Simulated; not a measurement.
Start from KI in the rock salt structure (space group Fm-3m, No. 225; a = 7.181 Å).

(Cell as relaxed with PBE.)

Levels (PAW): PBE (420 eV, no spin-orbit coupling); r2SCAN (500 eV, no spin-orbit coupling).

Each level relaxes its own structure.

```
base                      PBE    r2SCAN
-------------------  --------  --------
volume per atom      46.29 Å³  44.58 Å³
lattice parameter a   7.181 Å   7.092 Å
band gap              3.86 eV   4.58 eV
```

The change: a hydrostatic pressure of 3 GPa.

| quantity | PBE | r2SCAN |
|---|---|---|
| band gap | 4.31 eV | 5.05 eV |
| electron mass | 0.31 mₑ (at Γ) | 0.31 mₑ (at Γ) |
| shortest interatomic distance | 3.379 Å | 3.360 Å |
| hole mass (degenerate bands, along [100]) | 0.39, 2.2, 2.2 mₑ (at Γ) | 0.39, 2.1, 2.1 mₑ (at Γ) |

PBE's band gap lies 0.74 eV below r2SCAN's; PBE's shortest interatomic distance lies 0.019 Å above r2SCAN's (0.6 %); the two agree on the electron mass. Neither level is exact; r2SCAN is the comparison here, not a measurement.

With I present, leaving out spin-orbit coupling can change the band edges. Load acts through the strain it causes; cell and atoms are relaxed under it. Effective masses come from finite differences of ±0.01 Å⁻¹. The rock salt structure is held at 3 GPa, though real KI takes the CsCl structure at this pressure. No phonon test of stability was made.
